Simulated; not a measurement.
Start from SrCl₂ in the fluorite structure (space group Fm-3m, No. 225; a = 6.908 Å). Axes: x, y, z lie along the cube axes.

All numbers come from PBEsol (plane waves to 420 eV, PAW, no spin-orbit coupling).

One thing is altered: uniaxial strain ε_zz = +2.00 %, all other strain components held at zero, atoms relaxed at fixed cell.

**Question.** Predict the stress tensor and what it implies for the stiffness.

**Answer.** Stress of the strained cell less that of the base (GPa, compression positive):
```
  -0.38    0.00    0.00
   0.00   -0.38    0.00
   0.00    0.00   -1.39
```

Then −Δσ_ii/ε with ε = 0.0200 gives secant stiffness values (nonlinear terms included at this strain): C33 ≈ 69 GPa, C13 ≈ 19 GPa and C23 ≈ 19 GPa.

No phonon test of stability was made.

The program is an electronic-structure code.
